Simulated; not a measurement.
Model: alpha-Al2O3(0001), fully hydroxylated, (sqrt3 x sqrt3)R30 cell, 3 oxygen layers, lowest OH layer fixed; cell 8.3 x 8.3 Å at 120°; about 4 Å thick over its heavy atoms, 18 atoms held. The numbers are results of PBE-D3(BJ) (plane waves to 420 eV, PAW), not measurements. k mesh 1 x 1 x 1. The slab states were run without spin polarisation. No spin-orbit coupling. A thicker slab, a larger cell or a denser mesh can move such energies by a tenth of an eV or more. No zero-point or entropy terms are included. Relaxed states are local minima reached from one prepared geometry each.

One H2O a cell is brought to the surface left by an earlier step (TMI exchanges a ligand with a surface O-H group and alkane forms), after CH4 has left. Relaxed result near the molecule:

```csv
atom,x (Å),y (Å),z (Å)
O(0),-6.369,5.401,6.222
O(1),-1.655,2.815,6.153
O(2),-4.062,-1.290,6.216
O(3),-3.848,4.201,6.222
O(4),-6.293,0.039,6.155
O(7),-4.009,1.419,6.203
O(8),-6.466,2.797,6.149
Al(10),-4.748,-2.796,5.358
Al(14),-4.803,-0.036,4.968
H(48),-6.214,4.965,7.072
H(49),-0.678,2.803,6.187
H(50),-3.082,-1.324,6.231
H(52),-5.985,0.123,7.080
H(53),-1.311,0.394,7.073
H(54),-1.580,4.950,7.038
H(55),-4.550,2.159,5.850
H(56),-6.788,2.860,7.057
In(a0),-3.857,3.057,7.980
C(a5),-5.773,3.163,9.071
H(a6),-6.458,3.982,8.806
H(a7),-6.300,2.206,8.962
H(a8),-5.538,3.283,10.136
C(a9),-2.067,2.812,9.194
H(a10),-1.210,3.355,8.781
H(a11),-2.262,3.146,10.221
H(a12),-1.814,1.744,9.226
O(b0),-4.876,-0.252,8.565
H(b1),-4.471,-0.744,7.793
H(b2),-5.222,-0.939,9.154
```

**Question.** What is the adsorption energy against the free H2O and the slab before, and how much of it is dispersion?

**Answer.** -0.66 eV (negative: bound); the D3 term gives -0.21 eV of it. Hydrogen-bond contacts: H(b1)...O(2) 1.72 Å, O(b0)...H(52) 1.89 Å.

Here TMI is trimethylindium.
